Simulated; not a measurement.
Structures of equal composition on the (0001) surface of wurtzite GaN (Ga plane on top): 2x2 O adatom at H3; 2x2 O adatom at T4. The slabs share one bottom face, and each structure is named by its start. These are constructed structures in small cells; real faces may alloy, dewet or reconstruct in larger ones, and not all known structures of the face are among them. Slabs of about 14 Å, Fermi-Dirac smearing of 0.025 eV. Bottom of the slabs: H caps. Relaxed from the named starts with such symmetry as they have, on meshes of like density; energies extrapolated to zero smearing; spin only where a row says so; no spin-orbit coupling, no U. Brackets mark spin-polarised runs, whose order is one that fits the cell. Where a second, spin-polarised start was run, the lower counts.

Method: r2SCAN, at the PBE geometry (plane waves to 500 eV, PAW).

Problem. Rank these by energy per 1x1 cell (lowest first), as r2SCAN, at the PBE geometry gives it.

Solution. 2x2 O adatom at H3 (0.000 eV [spin, 0.1 μB a cell], no gap on the mesh), 2x2 O adatom at T4 (0.290 eV (1 N–O bonds broke) [spin start, no net moment], no gap on the mesh)
